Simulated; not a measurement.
**Cs under a change: Li interstitial (started 3.04 Å from the nearest host atom), start without symmetry**

Consider a 12-atom supercell of Cs in the bcc (W type) structure (space group Im-3m, No. 229; a = 6.0106 Å) at its relaxed geometry.

Perturbation: a neutral Li interstitial (started 3.04 Å from the nearest host atom), start without symmetry (P1), atoms relaxed at fixed cell.

The values are results of an electronic-structure code, PBEsol, PAW, cutoff 420 eV, no SOC, not measurements. Γ-centred 4×4×3 mesh, Fermi–Dirac width 0.05 eV.

```json
{
 "largest_displacement_of_a_host_atom_from_its_site_in_the_perfect_cell": "1.27 Å",
 "final_site_of_the_added_atom": "7 Cs at 3.88–4.57 Å"
}
```

Cost of the whole job for the changed cell (relaxation, final SCF and bands): about 70 core-minutes (a rough figure).

The cell is small, so the values are those of an ordered compound at a high defect concentration; dilute-limit values will differ. The defect started on a general site, so no symmetry held the atoms during the relaxation; other sites may be lower in energy. The final runs are not spin-polarised. An odd electron count without spin: Cs12Li. The defect cell is not spin-polarised.
